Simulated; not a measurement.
Surface energy of the (112) surface of TaP in its 1x1 cell (cut with top plane 2 Ta, bottom plane 2 P), outermost plane spacing 0.36 Å in the ideal cut, worked from total energies, which count from the potentials' own zero.

These are PBE (plane waves to 420 eV, PAW) values and carry that method's errors.

Set-up: 24 atoms, P12Ta12, 11.3 Å thick at the start; mesh 8x6x1; 0.1 eV smearing; dipole correction on; all atoms relaxed; symmetry of the start imposed; no spin, no spin-orbit, no U.

| quantity | value |
|---|---|
| slab, P12Ta12 | -128270.0850 eV |
| bulk cell, P2Ta2, on the slab's in-plane mesh | -21379.7094 eV |
| area of one face | 29.128 Å² |

Task: What surface energy follows, as the mean over the slab's two faces?

Result: the slab holds N = 6 bulk cells, so E(slab) − N·E(bulk) = 8.171 eV. Divided by 2A = 58.26 Å² this is 140.3 meV/Å², and with 1 eV/Å² = 16.02 J/m², γ = 2.25 J/m².
